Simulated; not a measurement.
We consider HgBr (I4/mmm, No. 139), described by PBE-D3(BJ) (PAW).

Run with plane-wave cutoff 500 eV, scalar-relativistic PAW data made under PBE.

Computed at the level's own relaxed cell.

### Question
Predict the equilibrium volume per atom, equilibrium lattice constant a and lattice parameter c.

### Answer

equilibrium volume per atom: 30.50 Å³/atom
equilibrium lattice constant a: 4.651 Å
lattice parameter c: 11.282 Å

Spin–orbit coupling is not included; it can shift volumes and moduli of such heavy elements.

The computed numbers hold no vibrational or temperature effects.

It cost about 2.0 core-minutes (a rough figure) of CPU time.
